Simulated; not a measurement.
The density of states at the Fermi level in a series of structures.

Cell A: Pd (fcc, Fm-3m), 1 atom in the cell; run without spin polarisation, so a ferromagnetic state wasn't tried, k-point mesh 26×26×26 on the run's own vectors.
```
CELL_PARAMETERS angstrom
      0.00000     1.97275     1.97275
      1.97275     0.00000     1.97275
      1.97275     1.97275     0.00000
ATOMIC_POSITIONS crystal
  Pd 0.00000 0.00000 0.00000
```

Cell B: CoPdO2 (R-3m), 4 atoms in the cell; this is a cell from a database of computed structures that this text hasn't matched to a measured one; spin state with PBE: no moments, k-point mesh 14×14×14 on the run's own vectors.
```yaml
crystal:
  lattice:
    - [-1.43103, 2.47861, 0.00000]
    - [-2.86206, 0.00000, 0.00000]
    - [-1.43103, 0.82620, 5.94917]
  atoms:
    - { symbol: Co, position: [0.50000, 0.50000, 0.50000] }
    - { symbol: Pd, position: [0.00000, 0.00000, 0.00000] }
    - { symbol: O, position: [0.88716, 0.88716, 0.33853] }
    - { symbol: O, position: [0.11284, 0.11284, 0.66147] }
```

All numbers come from an electronic-structure code, plane waves with PAW, the program's default PAW set, cutoff 420 eV. The structures are at rest with PBE. Neutral cells; Fermi-Dirac smearing of at most 0.10 eV in the solids, energies taken to zero width. No Hubbard U is applied. Spin-orbit coupling is left out. A dispersion term ran beside these levels; it doesn't touch the electrons. Both spins, broadened by a Gaussian of 0.2 eV on the run's mesh.

Question: Predict the density of states at the Fermi level (states/eV per atom) of each cell with PBE.

Answer: 
```tsv
system	PBE
A	2.0
B	0.27
```

With PBE the value of A exceeds that of B by 1.73 states/eV per atom.
